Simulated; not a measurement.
Start of a relaxation of MgI2 on MgI2 on MgI2 on MgI2 (MgI2 octahedral (1T); facing atoms over hollows or bridges):

```
CELL_PARAMETERS angstrom
      4.13330     0.00000     0.00000
     -2.06665     3.57955     0.00000
      0.00000     0.00000    40.90000
ATOMIC_POSITIONS crystal
  I  0.66667 0.33333 0.22005
  Mg 0.00000 0.00000 0.26161
  I  0.33333 0.66667 0.30318
  I  0.00000 0.00000 0.37897
  Mg 0.66667 0.33333 0.42054
  I  0.33333 0.66667 0.46210
  I  0.66667 0.33333 0.53790
  Mg 0.00000 0.00000 0.57946
  I  0.33333 0.66667 0.62103
  I  0.00000 0.00000 0.69682
  Mg 0.66667 0.33333 0.73839
  I  0.33333 0.66667 0.77995
```

These are PBE+D3(BJ) (plane waves to 420 eV, PAW) values and carry that method's errors. Scalar-relativistic, without spin–orbit coupling. Its k-point mesh 9×9×1, Fermi–Dirac width 0.01 eV. A dipole correction is on.

Held fixed: the whole cell; free forces relaxed under 0.012 eV/Å.

Task: What does it relax into, and how much energy is released?

Result: The energy falls by 0.122 eV, and the end has space group P3m1, which the start had and the run cannot lower; the largest move of an atom within the cell is 0.544 Å (I3).

```
CELL_PARAMETERS angstrom
      4.13330     0.00000     0.00000
     -2.06665     3.57955     0.00000
      0.00000     0.00000    40.90000
ATOMIC_POSITIONS crystal
  I  0.66667 0.33333 0.20782
  Mg 0.00000 0.00000 0.24888
  I  0.33333 0.66667 0.28987
  I  0.00000 0.00000 0.37538
  Mg 0.66667 0.33333 0.41632
  I  0.33333 0.66667 0.45727
  I  0.66667 0.33333 0.54274
  Mg 0.00000 0.00000 0.58368
  I  0.33333 0.66667 0.62463
  I  0.00000 0.00000 0.71013
  Mg 0.66667 0.33333 0.75110
  I  0.33333 0.66667 0.79217
```
